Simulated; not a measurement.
Step by step: energy of the reaction between neutral defects in SiC (4H, P6₃mc)

Consider the energy of the reaction between neutral defects in SiC (4H, P6₃mc). Reaction: cell B + Si (diamond) → cell A. Negative: the products are lower in energy.

A: a supercell of 72 sites of SiC (4H, P6₃mc) with H off the lattice sites (1 C at 1.12 Å); an odd number of electrons; spin state with PBE: no moments.

B: a supercell of 72 sites of SiC (4H, P6₃mc) with one empty Si site amid 4 C; H off the lattice sites (1 C at 1.11 Å); the closest two of these centres are 0.9 Å apart; an odd number of electrons; spin state with PBE: net moment 1.0 μB a cell.

Method: PAW, neutral cells at 0 K with nuclei at rest, on structures from PBE. The program runs with its default PAW set. Other levels take these structures. The lattices are those relaxed with PBE, so at other levels the solids can be strained, which adds to the spread. Larger cells are relaxed from a start prepared with the learned potential CHGNet, on a coarser mesh till forces fall under 0.03 eV/Å, which some starts already meet. A dispersion term (D3(BJ), or D4 for r2SCAN) was computed beside these levels and is taken off wherever the name lacks it. No search over spin orders was made beyond those shown. Cell A has symmetry Cm within 0.02 Å and got no random move, so less symmetric positions, which may lie lower, weren't tried. Cell B has symmetry Cm within 0.02 Å and got no random move, so less symmetric positions, which may lie lower, weren't tried.

Total energies of the cells in eV, at zero smearing width. They compare only within one column; the weights balance every element.

| cell | atoms | weight | r2SCAN | RPBE |
|---|---|---|---|---|
| A: SiC:H_i | 73 | +1 | -32100.23624 | -32105.86285 |
| B: SiC:H_i + V_Si | 72 | −1 | -31458.70677 | -31464.68688 |
| Si (diamond) | 2 | −1/2 | -1278.13039 | -1277.80405 |

r2SCAN: (-32100.23624) − (-31458.70677) − 1/2 × (-1278.13039) = -2.464 eV.

RPBE: (-32105.86285) − (-31464.68688) − 1/2 × (-1277.80405) = -2.274 eV.

What follows from the r2SCAN value: Per mole of the reaction as written, -2.464 eV × 96.485 = -237.7 kJ.
